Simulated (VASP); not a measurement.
## BN: band gap against strain

BN (zinc blende, F-43m, 5.753 Å³/atom and stress up to 0.30 GPa in the relaxed cell, cube axes along x, y and z) under an equal strain ε along x and y, with z held. LDA in VASP (plane waves, PAW), 600 eV, 14×14×14 Γ-centred mesh, Gaussian smearing 0.05 eV; ions are relaxed, or left where forces stay under 0.02 eV/Å, within the symmetry of each cell. Gaps are the smallest on the run's k-mesh, which can miss an edge that lies off it, without spin-orbit coupling; in all rows the valence edge lies at Γ and the conduction edge at about 1.8 Å⁻¹ from Γ.

Here s stands for strain and Eg for gap.

| strain (%) | gap (eV) |
|---|---|
| -3.00 | ? |
| -1.50 | 4.26 |
| -1.00 | 4.30 |
| -0.50 | 4.34 |
| 0.00 | 4.37 |

Task: Using a straight line, estimate the missing Eg at s = -3.00 from the other rows, showing the fit.

Result: Means: s -0.75000, Eg 4.317. About the means, the sum of products is 0.092500 and the sum of squares of s is 1.2500; the slope is their ratio. Least squares gives Eg = 4.373 + 0.0740·s. Residuals (row less fit): -0.002, 0.001, 0.004, -0.003; standard error 0.004 (degrees of freedom: 2). Over these rows the gap moves by 7.4 ± 0.3 eV per unit strain. At the withheld row, Eg = 4.373 + 0.0740 × (-3.0) = 4.151 eV. The calculation gives 4.14 eV, 0.011 eV below the prediction (4.8 % of the range of Eg in the table). The row lies outside the fitted rows, so this is an extrapolation. The scatter of the fitted rows lies at the last printed digit.

Rows are the converged runs of the series near zero and its far end; series whose fitted rows scatter by over a few per cent of the range, as at a crossing or softening among them, aren't shown in this form, nor equations of state whose B0' disagrees with the runs' pressures. Most that stay on the fit to the last digits aren't either.
